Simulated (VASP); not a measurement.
SiC: energy against strain

SiC (zinc blende, F-43m, 10.326 Å³/atom and stress up to 0.17 GPa in the relaxed cell, cube axes along x, y and z) under a strain ε along a cube axis (axis z), the other axes held. r2SCAN in VASP (plane waves, PAW), 600 eV, 12×12×12 Γ-centred mesh, Gaussian smearing 0.05 eV; ions are relaxed, or left where forces stay under 0.02 eV/Å, within the symmetry of each cell.

Here s stands for strain and y for E less E0.

| strain (%) | E less E0 (meV/atom) |
|---|---|
| -3.00 | ? |
| -1.50 | 3.04 |
| -1.00 | 1.35 |
| -0.50 | 0.34 |
| 0.00 | 0.00 |
| 0.50 | 0.32 |
| 1.00 | 1.31 |
| 1.50 | 2.95 |

**Question.** Using a parabola, estimate the missing y at s = -3.00 from the other rows, showing the fit.

**Answer.** Least squares gives y = -0.002 - 0.0264·s + 1.3319·s². Residuals (row less fit): 0.006, -0.006, -0.004, 0.002, 0.002, 0.006, -0.005; standard error 0.006 (degrees of freedom: 4). Twice the quadratic coefficient over the volume, 2 × 1.3319 meV × 10⁴ × 0.1602 / 10.326 Å³, is the elastic constant C11 = 413.3 ± 0.9 GPa (± standard error of the fit, which holds the terms cut off). At the withheld row, y = -0.002 - 0.0264 × (-3.0) + 1.3319 × (-3.0)² = 12.064 meV/atom. The calculation gives 12.20 meV/atom, 0.136 meV/atom above the prediction (1.1 % of the range of y in the table). The row lies outside the fitted rows, so this is an extrapolation. From the scatter of the fitted rows alone, a prediction at this place has a standard error of 0.025 meV/atom, so the miss is 5.4 times that.

A polynomial of degree 3 through the 12 other runs of the series gives 12.20 there, so most of the miss is curvature that the fit leaves out. Rows are the converged runs of the series near zero and its far end; series whose fitted rows scatter by over a few per cent of the range, as at a crossing or softening among them, aren't shown in this form, nor equations of state whose B0' disagrees with the runs' pressures. Most that stay on the fit to the last digits aren't either.
